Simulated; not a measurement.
**Response to strain in NaF**

Take NaF in the rock salt structure (space group Fm-3m, No. 225; a = 4.701 Å) as the base. Axes: x, y, z lie along the cube axes.

Strains are applied to the cell and any free atomic positions relax; under biaxial strain the out-of-plane vector relaxes too.

The values are results of Kohn–Sham DFT with the PBE functional, run with PAW and 420 eV plane waves, spin-orbit coupling left out, not measurements.

Notes on the quantities. pressure: mean of the normal stresses, compression positive.

```csv
case,volume per atom,pressure
base,12.99 Å³,0.00 GPa
"biaxial strain −2.50 %, plane normal [111], relaxed out of plane",12.55 Å³,1.63 GPa
"biaxial strain −2.08 %, plane normal [111], relaxed out of plane",12.62 Å³,1.34 GPa
"biaxial strain −1.67 %, plane normal [111], relaxed out of plane",12.70 Å³,1.06 GPa
"biaxial strain −1.25 %, plane normal [111], relaxed out of plane",12.77 Å³,0.78 GPa
"biaxial strain −0.83 %, plane normal [111], relaxed out of plane",12.84 Å³,0.51 GPa
"biaxial strain +0.83 %, plane normal [111], relaxed out of plane",13.13 Å³,-0.48 GPa
"biaxial strain +1.67 %, plane normal [111], relaxed out of plane",13.28 Å³,-0.94 GPa
"biaxial strain +2.08 %, plane normal [111], relaxed out of plane",13.34 Å³,-1.16 GPa
"biaxial strain +2.50 %, plane normal [111], relaxed out of plane",13.42 Å³,-1.37 GPa
```

Stability against distortions was not tested.
